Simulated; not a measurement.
A geometry from early in the relaxation of O on the 1x1 (100) surface of rock-salt YN (cut with top plane N + Y), one in a 1x1 cell, started at the site 'bridge N-Y (span 2.5 Å)'.

```xyz
9
Lattice="3.4691 0.0000 0.0000 0.0000 3.4691 0.0000 0.0000 0.0000 26.5000" Properties=species:S:1:pos:R:3 pbc="T T T"
N      0.0000     0.0000     9.6770
Y      1.7346     1.7346     9.6348
N      1.7346     1.7346    11.9926
Y      0.0000     0.0000    12.0200
N      0.0000     0.0000    14.5074
Y      1.7346     1.7346    14.4800
N      1.7346     1.7346    16.8230
Y      0.0000     0.0000    16.8652
O      0.8673     0.8673    19.1852
```

Set-up: 9 atoms, 7.2 Å thick at the start under the adsorbate (thin: gaps and levels are the slab's own); mesh 6x6x1; 0.01 eV smearing; dipole correction on; one frame; held to the start's symmetry, so lower structures may exist; spin-polarised, no spin-orbit, no U, no dispersion correction.

Task: Which of the free atoms feel forces over three tenths of the largest in PBE, and what are they? Held atoms (counted from 1): 1, 2, 3, 4.

Result: 

```tsv
atom	Fx (eV/Å)	Fy	Fz
Y8	0.14	0.14	2.50
O9	-0.15	-0.15	-1.17
N7	0.02	0.02	-0.95
```
